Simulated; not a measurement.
## ZrO2: pressure series

The reference is ZrO2 (space group P4_2/nmc, No. 137; a = 3.6208 Å, c = 5.2843 Å).

Cell and atoms are relaxed at each pressure.

Level of theory: PBE, no spin-orbit coupling, earlier PAW set.

| variant | smallest direct gap | electron mass | width of the top valence band | density |
|---|---|---|---|---|
| base | 4.14 eV | 2.3 mₑ along c, 0.61 mₑ across (at Γ) | 0.87 eV | 5.91 g/cm³ |
| pressure −2 GPa | 4.13 eV | 2.4 mₑ along c, 0.62 mₑ across (at Γ) | 0.86 eV | 5.83 g/cm³ |
| pressure −1 GPa | 4.14 eV | 2.3 mₑ along c, 0.62 mₑ across (at Γ) | 0.86 eV | 5.87 g/cm³ |
| pressure 0.9 GPa | 4.15 eV | 2.3 mₑ along c, 0.61 mₑ across (at Γ) | 0.87 eV | 5.94 g/cm³ |
| pressure 2.1 GPa | 4.15 eV | 2.3 mₑ along c, 0.61 mₑ across (at Γ) | 0.88 eV | 5.98 g/cm³ |
| pressure 4.5 GPa | 4.16 eV | 2.2 mₑ along c, 0.60 mₑ across (at Γ) | 0.89 eV | 6.07 g/cm³ |
| pressure 9 GPa | 4.19 eV | 2.1 mₑ along c, 0.59 mₑ across (at Γ) | 0.92 eV | 6.21 g/cm³ |
| pressure 15 GPa | 4.20 eV | 2.1 mₑ along c, 0.57 mₑ across (at Γ) | 1.03 eV | 6.38 g/cm³ |
| pressure 22.5 GPa | 4.22 eV | 2.0 mₑ along c, 0.56 mₑ across (at Γ) | 1.16 eV | 6.56 g/cm³ |
| pressure 30 GPa | 4.08 eV | ___ | ___ | ___ |

Q: Fill in the withheld entries from the trend.

A: 
- pressure 30 GPa, electron mass: 1.9 mₑ along c, 0.54 mₑ across (at Γ)
- pressure 30 GPa, width of the top valence band: 1.33 eV
- pressure 30 GPa, density: 6.74 g/cm³

Load acts through the strain it causes; cell and atoms are relaxed under it. Effective masses come from finite differences of ±0.01 Å⁻¹. Stability against distortions was not tested. Competing high-pressure phases were not computed. This is not the structure that ZrO2 has at room temperature and ambient pressure.
